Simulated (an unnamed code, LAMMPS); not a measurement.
Si well of 8 atomic layers along [001] in random Si0.5Ge0.5, interfaces graded over 8 layers

Cell 16.85 × 16.85 × 44.40 Å, Si362Ge214, 576 atoms. Prepared with Tersoff's 1989 multicomponent potential (SiCGe.tersoff) (LAMMPS): minimisation of the atomic positions. The cell was held fixed here and under DFT, and is under tension in both (pressure -3.5 GPa with Tersoff, -1.1 GPa with PBE).

That structure was relaxed on with the unnamed code with PBE, support functions at accuracy medium on the grid of 370 eV. Basis: localised support functions (accuracy medium) on a full density matrix. k-points: zone centre alone; occupations: Fermi-Dirac, 0.010 eV; spin polarisation not allowed. Scalar-relativistic, no spin-orbit coupling.

Problem. What does DFT change in the classical structure?

Solution. The energy falls by 0.5 meV an atom over 3 steps; atoms move by 0.015 Å root mean square, 0.04 Å at most.
```tsv
quantity	classical minimum	after DFT steps
4-fold atoms (%)	100.0	100.0
spread of bond angles (°)	1.1	1.3
```
